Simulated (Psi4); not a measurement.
Psi4 1.11, HF/def2-svp: Ge(Vi)(OEt)(NH2)2 (C=[CH][Ge]([NH2])([NH2])[O]CC), 20 atoms. The geometry is a generated start, not checked to be a minimum at this level.

```yaml
task: energy
method: scf
basis: def2-svp
memory: 3 GB
maxiter: 100
keys_of_the_molecule_block: symmetry c1
scf_type: df (default)
e_convergence: 1e-06 (default)
d_convergence: 1e-06 (default)
basis_functions: 190
```

```xyz
20

C     -2.4149    -1.0356    -1.4281
C     -2.3502    -0.0115    -0.5970
Ge    -0.8012     0.3454     0.5871
N     -0.6878     2.0132     1.3221
N     -0.5326    -0.7760     2.0168
O      0.5565     0.1101    -0.5068
C      1.9111     0.3182    -0.1616
C      2.7896    -0.4739    -1.1190
H     -1.6026    -1.7385    -1.5091
H     -3.2721    -1.2088    -2.0639
H     -3.1807     0.6810    -0.5350
H     -1.0877     2.1283     2.2385
H     -0.9724     2.7906     0.7426
H     -0.3276    -1.7289     1.7478
H     -1.2757    -0.8056     2.6998
H      2.0998     0.0041     0.8705
H      2.1459     1.3883    -0.2388
H      2.6011    -1.5384    -1.0054
H      2.5633    -0.1903    -2.1444
H      3.8384    -0.2715    -0.9160
```

With the defaults (damping_percentage = 0, guess = auto, which took SAD, diis_max_vecs = 10, soscf = false, soscf_start_convergence = 0.01, level_shift = 0, level_shift_cutoff = 0.01, scf_initial_accelerator = adiis) it converges in 9 SCF iterations. One run each on 2 threads, with these changes:
- scf_initial_accelerator = ediis
- level_shift = 0.5, level_shift_cutoff = 0.001
- soscf = true
- guess = sap
- damping_percentage = 60
- guess = gwh
- soscf = true, soscf_start_convergence = 0.001
- diis_max_vecs = 3
- guess = sadno

Problem. Which of these changes keep the SCF from converging, or lead it to another solution?

Solution. No convergence: damping_percentage = 60 (the run ends without SCF convergence in 100 iterations). The rest reach the solution of the defaults.

| setting | SCF iterations | JK calls | end |
|---|---|---|---|
| soscf = true, soscf_start_convergence = 0.001 | 6 | 17 | same solution |
| soscf = true | 6 | 22 | same solution |
| the defaults | 9 | 10 | same solution |
| guess = sadno | 9 | 9 | same solution |
| level_shift = 0.5, level_shift_cutoff = 0.001 | 9 | 10 | same solution |
| scf_initial_accelerator = ediis | 9 | 10 | same solution |
| guess = sap | 9 | 9 | same solution |
| diis_max_vecs = 3 | 10 | 11 | same solution |
| guess = gwh | 15 | 15 | same solution |
| damping_percentage = 60 | 100 | 101 | no convergence |

An SOSCF iteration holds several JK calls; a Hückel guess adds calls on atoms.
